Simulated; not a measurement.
Start from Li2O2 (space group P6_3/mmc, No. 194; a = 3.123 Å, c = 7.565 Å; with O–O pairs, as in a peroxide).

One thing is altered: cell and atoms relaxed at a pressure of 1.5 GPa.

Levels (PAW): PBEsol (420 eV, without spin-orbit coupling); r2SCAN (500 eV, no spin-orbit coupling); HSE06 (420 eV, no spin-orbit coupling).

One geometry, relaxed with PBEsol, under each level:

| level | band gap | lowest conduction level above the VBM at special points | pressure |
|---|---|---|---|
| PBEsol | 2.23 eV | Γ 2.23 eV; M 3.10 eV; L 3.38 eV; A 3.41 eV | 1.50 GPa |
| r2SCAN | 2.93 eV | Γ 2.93 eV; M 3.83 eV; L 4.15 eV; A 4.17 eV | 1.43 GPa |
| HSE06 | 4.55 eV | Γ 4.55 eV; M 5.50 eV; L 5.88 eV | – |

Single points use the geometry relaxed with PBEsol. Their cutoffs differ, which shifts pressures a little. The hybrid gap comes from the SCF mesh plus the semilocal run's edge points and a few special points and is an upper bound. Load acts through the strain it causes; cell and atoms are relaxed under it. No phonon test of stability was made.
